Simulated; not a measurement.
zinc blende BP, (111) cell, strained to AlN (held in plane at the lattice of AlN): strain -3.20 and -3.20 % in plane, +0.66 % along the normal after relaxing.

```
CELL_PARAMETERS angstrom
      3.11346     0.00000     0.00000
     -1.55673     2.69633     0.00000
      0.00000     0.00000     7.93022
ATOMIC_POSITIONS crystal
  B  0.00000 0.00000 0.00122
  P  0.00000 0.00000 0.24878
  B  0.33333 0.66667 0.33456
  P  0.33333 0.66667 0.58211
  B  0.66667 0.33333 0.66789
  P  0.66667 0.33333 0.91544
```

Methods: PBE (plane waves to 420 eV, PAW); HSE06 (plane waves to 420 eV, PAW). Geometries and values that name no level are of the first. Spin–orbit coupling is left out; PBE gaps are too small against experiment. Its k-point mesh 12×12×4, Fermi–Dirac width 0.01 eV. HSE06 ran on meshes of its own (9×9×3); its edges and gaps are taken over the mesh and over extra points off it, mostly where PBE has its edges.

All levels ran on one geometry.

```csv
level,mesh,gap (eV),valence edge over the mean potential (eV),conduction edge (eV)
PBE,12×12×4,0.93,8.14,9.08
HSE06,9×9×3,1.65,7.73,9.38
```
